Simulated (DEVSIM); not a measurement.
Device: TiN/Al2O3/p-Si capacitor, at 300 K.

```tsv
layer (left to right)	material	thickness (nm)	Na (cm⁻³)
1	Al2O3	7.30	-
2	Si	1400	1.6e17
```

Metal gate on the left, work function 4.7 eV. Fixed charge at the semiconductor interface -7.4e10 cm⁻² (in units of +e); interface traps 1e11 cm⁻² eV⁻¹, uniform in energy, neutral level at 0.5 of the gap above the valence band.

Constants are typed, rounded textbook-type inputs, not results; the design itself was drawn at random and stands for no fabricated device. Values at 300 K.

| parameter | Al2O3 | Si |
|---|---|---|
| gap (eV) | 6.8 | 1.124 |
| affinity (eV) | 1.35 | 4.05 |
| permittivity | 9 | 11.7 |
| Nc (cm⁻³) | - | 2.86e19 |
| Nv (cm⁻³) | - | 3.1e19 |

Simulated with DEVSIM: 1D Poisson equation in equilibrium, Boltzmann statistics, complete ionisation; no quantum confinement or tunnelling. Metal contacts follow the ideal Schottky-Mott rule: no Fermi-level pinning, no interface dipoles.

Task: Give the band bending (positive: bands bend down) and minority sheet density.

Result: 
| Vg (V) | ψs (V) | minority carriers (cm⁻²) |
|---|---|---|
| -0.9 | -0.132 | < 1e8 |
| -0.6 | -0.089 | < 1e8 |
| -0.3 | 0.018 | < 1e8 |
| 0 | 0.234 | < 1e8 |
| 0.3 | 0.483 | < 1e8 |
| 0.6 | 0.743 | 3.2e8 |
| 0.9 | 0.942 | 5.2e11 |
